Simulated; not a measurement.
This concerns the energy of configuration A over configuration B. The value is E(A) − E(B).

Cell A: a slab of composition Si32H10O, 43 atoms, rectangular cell of 8.01 × 7.70 Å (61.6 Å²), symmetry P1 within 0.02 Å, 12.2 Å thick under 16 Å of vacuum, in-plane vectors held at the given values, so it may be strained; planes from bottom to top: H4 | Si4 × 7 | H | Si3 | Si | H5O, its two faces unlike (dipole correction applied); a model cell; spin state with PBE: run without spin, k-point mesh 3×3×1.
```
CELL_PARAMETERS angstrom
      8.00650     0.00000     0.00000
      0.00000     7.69855     0.00000
      0.00000     0.00000    28.52708
ATOMIC_POSITIONS crystal
  Si 0.00042 0.10050 0.33358
  Si 0.24960 0.01898 0.37397
  Si 0.24871 0.24873 0.42814
  Si 0.99751 0.24699 0.47174
  Si 0.99939 0.99667 0.51898
  Si 0.25444 0.98843 0.56319
  Si 0.26013 0.25969 0.60062
  Si 0.90365 0.39391 0.67519
  Si 0.00089 0.41359 0.33563
  Si 0.24976 0.49002 0.37723
  Si 0.25028 0.75913 0.41848
  Si 0.99732 0.76070 0.46446
  Si 0.99549 0.51044 0.51161
  Si 0.24640 0.51034 0.55442
  Si 0.24300 0.73386 0.61014
  Si 0.99179 0.68056 0.65353
  Si 0.49841 0.10084 0.33347
  Si 0.74914 0.01884 0.37292
  Si 0.74844 0.24758 0.42739
  Si 0.49939 0.24886 0.47197
  Si 0.50626 0.99628 0.51829
  Si 0.75214 0.00590 0.56768
  Si 0.74424 0.27532 0.61050
  Si 0.48854 0.34329 0.64697
  Si 0.49887 0.41397 0.33569
  Si 0.75014 0.48848 0.37627
  Si 0.75035 0.75791 0.41676
  Si 0.50389 0.75954 0.46428
  Si 0.50179 0.51180 0.51241
  Si 0.75001 0.51269 0.55790
  Si 0.74376 0.74537 0.61120
  Si 0.49216 0.65650 0.65037
  H  0.76420 0.44195 0.70817
  H  0.99760 0.78324 0.69834
  H  0.47960 0.26856 0.69560
  H  0.48942 0.71525 0.70054
  H  0.00210 0.03993 0.28349
  H  0.00218 0.48344 0.28642
  H  0.49614 0.04053 0.28337
  H  0.49701 0.48417 0.28651
  O  0.02163 0.27114 0.71008
  H  0.12568 0.23016 0.69658
  H  0.09864 0.26349 0.62754
```

Cell B: a slab of composition Si32H10O, 43 atoms, rectangular cell of 8.01 × 7.70 Å (61.6 Å²), symmetry P1 within 0.02 Å, 12.1 Å thick under 17 Å of vacuum, in-plane vectors held at the given values, so it may be strained; planes from bottom to top: H4 | Si4 × 8 | H6O; a model cell; spin state with PBE: run without spin, k-point mesh 3×3×1.
```yaml
crystal:
  lattice:
    - [8.00650, 0.00000, 0.00000]
    - [0.00000, 7.69855, 0.00000]
    - [0.00000, 0.00000, 28.78341]
  atoms:
    - { symbol: Si, position: [0.99808, 0.10013, 0.32997] }
    - { symbol: Si, position: [0.24815, 0.01810, 0.36946] }
    - { symbol: Si, position: [0.24814, 0.24698, 0.42331] }
    - { symbol: Si, position: [0.99815, 0.24649, 0.46693] }
    - { symbol: Si, position: [0.99859, 0.99652, 0.51379] }
    - { symbol: Si, position: [0.24811, 0.99870, 0.56039] }
    - { symbol: Si, position: [0.24822, 0.26645, 0.60155] }
    - { symbol: Si, position: [0.99763, 0.34197, 0.64173] }
    - { symbol: Si, position: [0.99807, 0.41340, 0.33228] }
    - { symbol: Si, position: [0.24815, 0.48868, 0.37300] }
    - { symbol: Si, position: [0.24814, 0.75818, 0.41346] }
    - { symbol: Si, position: [0.99838, 0.76005, 0.45995] }
    - { symbol: Si, position: [0.99865, 0.50956, 0.50669] }
    - { symbol: Si, position: [0.24810, 0.50726, 0.55062] }
    - { symbol: Si, position: [0.24800, 0.73826, 0.60386] }
    - { symbol: Si, position: [0.99757, 0.65487, 0.64292] }
    - { symbol: Si, position: [0.49822, 0.10013, 0.32997] }
    - { symbol: Si, position: [0.74815, 0.01789, 0.36951] }
    - { symbol: Si, position: [0.74814, 0.24677, 0.42335] }
    - { symbol: Si, position: [0.49811, 0.24648, 0.46693] }
    - { symbol: Si, position: [0.49764, 0.99648, 0.51378] }
    - { symbol: Si, position: [0.74812, 0.99938, 0.55995] }
    - { symbol: Si, position: [0.74810, 0.26845, 0.60059] }
    - { symbol: Si, position: [0.49871, 0.34223, 0.64178] }
    - { symbol: Si, position: [0.49824, 0.41340, 0.33228] }
    - { symbol: Si, position: [0.74815, 0.48860, 0.37309] }
    - { symbol: Si, position: [0.74815, 0.75802, 0.41360] }
    - { symbol: Si, position: [0.49790, 0.76005, 0.45994] }
    - { symbol: Si, position: [0.49755, 0.50958, 0.50668] }
    - { symbol: Si, position: [0.74808, 0.50937, 0.55005] }
    - { symbol: Si, position: [0.74808, 0.73914, 0.60368] }
    - { symbol: Si, position: [0.49849, 0.65517, 0.64291] }
    - { symbol: H, position: [0.99447, 0.27528, 0.69072] }
    - { symbol: H, position: [0.99619, 0.71606, 0.69279] }
    - { symbol: H, position: [0.50210, 0.27602, 0.69080] }
    - { symbol: H, position: [0.49938, 0.71724, 0.69272] }
    - { symbol: H, position: [0.99808, 0.04021, 0.28028] }
    - { symbol: H, position: [0.99793, 0.48367, 0.28354] }
    - { symbol: H, position: [0.49823, 0.04022, 0.28028] }
    - { symbol: H, position: [0.49839, 0.48366, 0.28354] }
    - { symbol: O, position: [0.25027, 0.00603, 0.69805] }
    - { symbol: H, position: [0.34478, 0.92762, 0.70158] }
    - { symbol: H, position: [0.15417, 0.92990, 0.70169] }
```

Plane-wave PAW calculations with the program, its default PAW set, cutoff 420 eV, 500 eV for r2SCAN. The structures are at rest with PBE+D3(BJ), within the held lattices; other levels are single points on them. HSE06 runs on coarser k-point meshes, mended by the PBE difference between the two meshes. Neutral cells; Fermi-Dirac smearing of at most 0.05 eV in the solids, energies taken to zero width. The lattices are those relaxed with PBE+D3(BJ) or held as stated, so at other levels the solids can be strained, which adds to the spread. Larger cells are relaxed from a start prepared with the learned potential CHGNet, on a coarser mesh till forces fall under 0.03 eV/Å, which some starts already meet. A dispersion term (D3(BJ), or D4 for r2SCAN) was computed beside these levels and is taken off wherever the name lacks it. No zero-point or thermal terms. The structures are the rest points that the relaxations reached, not proven lowest. No correction for cell size.

Levels: PBE, PBE+D3(BJ), LDA, r2SCAN, r2SCAN+D4, HSE06.

Q: Which lies lower at each level?

A: B: PBE (0.07), PBE+D3(BJ) (0.10), HSE06 (0.07); too close to call: LDA (-0.04), r2SCAN (-0.01), r2SCAN+D4 (-0.01) (values in eV; within 0.05 eV of zero counts as too close to call). The levels shown span 0.14 eV, from LDA (-0.04) to PBE+D3(BJ) (0.10).
